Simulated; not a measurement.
Consider this model of amorphous Ti4Zr4Hf4Nb4Ta4O44. The frame is taken from the quench, at a set temperature of 300 K (mean kinetic temperature of the stretch 345 K), run with the CHGNet potential and a short-range wall. O atoms were pushed apart under 1.9 Å during the dynamics, to hinder bonds among them. The volume is set by the preparation, not predicted. It is a model cell: composition and starting density were chosen by hand, and all elements were melted together. The stretch lasted under a few ps.

```xyz
64
Lattice="9.4011 0.0000 0.0000 0.0000 9.4011 0.0000 0.0000 0.0000 9.4011" Properties=species:S:1:pos:R:3 pbc="T T T"
Ti     0.6710     9.2273     5.2493
Ti     6.6432     1.0588     6.1839
Ti     4.8626     3.1107     0.6612
Ti     0.2572     2.6182     6.7810
Zr     4.1888     9.3097     4.5125
Zr     2.5259     6.1341     4.5352
Zr     3.2448     5.2064     8.0907
Zr     6.6069     0.2530     9.2629
Hf     1.1285     6.2377     1.3315
Hf     9.3748     6.1172     6.7246
Hf     3.0854     1.7752     7.5901
Hf     2.0921     2.9291     4.2586
Nb     6.5445     4.2162     7.6818
Nb     0.7217     8.6168     8.7286
Nb     7.4477     7.9202     3.1817
Nb     4.4673     7.4885     1.5297
Ta     5.3173     3.4582     4.0881
Ta     8.8130     4.5773     3.4709
Ta     1.2482     2.8821     0.9411
Ta     6.1664     6.8914     6.1684
O      4.1487     9.0890     2.4714
O      1.7047     2.0049     2.5886
O      0.5782     6.6065     8.7119
O      7.5237     6.4053     4.8028
O      1.1900     8.3537     1.0998
O      3.3867     6.4071     0.2296
O      2.3082     9.3706     7.9922
O      3.1501     2.2298     0.2096
O      0.2617     8.1014     6.5772
O      3.9631     1.9538     4.2833
O      4.5530     3.7217     2.3681
O      0.6234     2.2246     8.5970
O      5.2266     8.2975     0.0139
O      1.8721     4.5380     0.3392
O      3.5287     4.3561     4.6236
O      6.8007     2.0900     7.7483
O      4.5731     3.3705     8.0202
O      6.9857     4.1655     3.3367
O      4.9942     6.0103     7.4562
O      7.4201     8.9758     1.5954
O      6.4011     1.9828     4.5677
O      8.6402     1.1210     6.1630
O      8.9767     3.4967     1.7292
O      7.4697     6.0553     7.5903
O      2.3658     8.5441     4.9060
O      6.0160     4.5655     5.7070
O      8.7438     6.2750     2.3052
O      1.4610     4.7230     2.9761
O      1.7724     1.4531     5.8304
O      4.6650     0.8281     6.5396
O      6.6532     8.6136     6.9547
O      2.1108     3.4826     6.7991
O      0.4327     5.8598     4.7027
O      6.2724     8.7430     4.4914
O      6.2057     4.4190     0.1088
O      0.0769     3.1887     4.7836
O      8.5963     4.1071     7.0437
O      8.5100     0.0956     8.7060
O      6.0296     1.8654     0.9906
O      9.1938     8.6853     3.7282
O      4.5025     7.1184     5.2086
O      2.1967     6.1720     6.6788
O      2.7758     6.8198     2.6043
O      5.8873     6.7627     2.3778
```

Method: PBE, scalar-relativistic without spin-orbit coupling (plane waves to 420 eV, PAW). Sampling: the zone centre alone; Fermi-Dirac width 0.02 eV; no spin polarisation.

Task: What static pressure (without the ions' kinetic part) does the frame have on this sampling and cutoff?

Result: -0.09 GPa

Task: Give the DFT forces beside those of the CHGNet potential, and the mean absolute difference of the components.

Result: 
```tsv
atom	Fx	Fy	Fz	Fx CHGNet	Fy CHGNet	Fz CHGNet
Ti1	-0.22	0.82	-0.17	-0.05	0.97	-0.15
Ti2	0.41	-0.71	0.16	0.33	-0.56	0.39
Ti3	0.79	-0.19	0.83	0.42	0.12	0.27
Ti4	-0.24	-0.49	-0.77	-0.21	-0.46	-0.76
Zr5	-0.09	-0.15	-0.20	0.01	-0.30	0.12
Zr6	0.62	1.00	-0.32	0.66	0.88	-0.18
Zr7	0.12	0.40	-1.83	0.03	-0.32	-1.28
Zr8	0.51	0.83	0.04	0.33	1.09	-0.32
Hf9	1.88	1.14	0.80	1.59	1.11	0.85
Hf10	0.10	-0.76	-0.43	0.05	-0.71	-0.32
Hf11	0.82	-0.18	-1.31	0.90	-0.13	-1.21
Hf12	0.51	-0.24	0.40	0.33	-0.25	0.73
Nb13	-0.46	0.44	-0.18	-0.13	-0.04	-0.31
Nb14	1.23	-0.08	-0.19	1.02	-0.23	-0.14
Nb15	1.25	0.21	-0.75	1.03	-0.05	-0.73
Nb16	-2.01	0.37	-0.24	-2.21	-0.13	-0.38
Ta17	0.91	1.34	1.10	0.47	1.23	1.03
Ta18	-0.92	-0.14	-0.70	-0.74	0.01	-0.30
Ta19	-1.21	-0.95	0.29	-1.15	-0.86	0.13
Ta20	-0.42	0.65	-0.93	-0.26	0.81	-0.88
O21	0.33	-0.17	0.73	0.22	0.53	0.67
O22	-0.05	-0.30	-0.90	0.10	-0.23	-0.89
O23	-0.37	0.27	0.25	-0.47	-0.07	0.08
O24	-0.42	1.05	0.32	-0.22	0.92	0.38
O25	-0.49	-0.43	-0.70	-0.30	-0.49	-0.28
O26	-0.07	0.45	0.36	-0.33	0.51	0.40
O27	-1.00	-0.35	0.88	-0.37	0.10	0.52
O28	-0.49	-0.17	0.48	-0.65	-0.34	0.43
O29	-0.57	-0.29	0.64	-0.58	-0.49	0.49
O30	-0.76	-0.37	-0.22	-0.55	-0.05	-0.35
O31	-0.24	0.18	-1.20	-0.17	0.05	-0.89
O32	0.60	-0.28	1.17	0.52	-0.01	1.01
O33	-0.22	0.06	-0.25	-0.10	0.20	-0.63
O34	-0.27	-0.07	-0.36	-0.31	-0.04	-0.17
O35	-0.12	1.23	0.34	0.08	0.82	0.24
O36	-0.19	0.52	-0.71	-0.06	0.40	-0.58
O37	-0.50	0.86	-0.38	-0.62	0.70	-0.53
O38	0.10	-0.08	0.05	0.30	0.10	-0.12
O39	0.09	-1.02	0.80	0.45	-0.82	0.61
O40	-0.34	-1.18	1.91	-0.19	-0.96	1.67
O41	0.45	-1.03	1.31	0.50	-0.74	0.86
O42	0.48	-0.08	-0.52	0.00	-0.12	-0.50
O43	1.22	0.29	0.04	1.07	0.19	-0.11
O44	-0.63	0.52	-0.45	-0.39	0.58	-0.52
O45	-0.08	-0.71	-0.62	-0.36	-0.77	-0.50
O46	-0.47	-1.04	0.80	-0.58	-0.78	0.66
O47	-0.24	0.25	0.27	-0.07	0.03	-0.03
O48	0.43	-1.00	-0.29	0.30	-0.99	-0.41
O49	-1.03	-0.64	-0.97	-0.80	-0.33	-0.64
O50	-0.16	0.44	-0.16	-0.32	0.37	-0.09
O51	-0.18	0.22	0.26	-0.18	-0.17	0.20
O52	-0.09	0.44	1.08	0.06	0.12	0.92
O53	0.95	0.46	2.08	0.50	0.34	2.03
O54	0.80	0.07	-0.85	0.79	0.19	-0.68
O55	0.37	-0.01	-0.83	0.30	0.28	-0.24
O56	0.01	0.90	-1.07	0.25	0.85	-0.95
O57	0.21	-0.42	0.34	0.00	-0.29	0.45
O58	0.86	-0.51	0.23	0.48	-0.21	0.17
O59	-0.35	-0.87	-0.60	-0.14	-0.80	-0.24
O60	-1.13	0.01	0.69	-0.83	0.05	0.67
O61	-0.45	0.12	-0.51	-0.32	0.06	-0.43
O62	-0.52	-0.52	-0.17	-0.76	-0.22	-0.44
O63	-0.10	-0.11	0.41	-0.33	-0.15	0.24
O64	1.10	0.01	0.72	1.68	-0.44	0.99
```
(forces in eV/Å)
Mean absolute difference 0.188 eV/Å against an r.m.s. DFT component of 0.69 eV/Å.
